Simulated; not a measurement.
Base system: SrO in the rock salt structure (space group Fm-3m, No. 225; a = 5.1949 Å). Axes: x, y, z lie along the cube axes.

The change: uniaxial strain ε_zz = −1.50 %, all other strain components held at zero, atoms relaxed at fixed cell.

All numbers come from PBE, no spin-orbit coupling.

**Question.** Give the band edges at the high-symmetry points of the new zone, measured from its valence-band maximum.

**Answer.** 
```
point  valence edge (eV)  conduction edge (eV)
-----  -----------------  --------------------
Γ                   0.00                  3.86
X                  -0.08                  3.30
P                  -0.50                  6.04
N                  -1.12                  6.48
M                  -0.14                  3.25
S                  -0.44                  4.63
S₀                 -0.44                  4.63
R                  -0.41                  5.77
G                  -0.41                  5.77
```

The gap is 3.25 eV, indirect, Γ → M.

Whether these cells are dynamically stable was not tested. k-point labels follow each cell's own Brillouin zone.
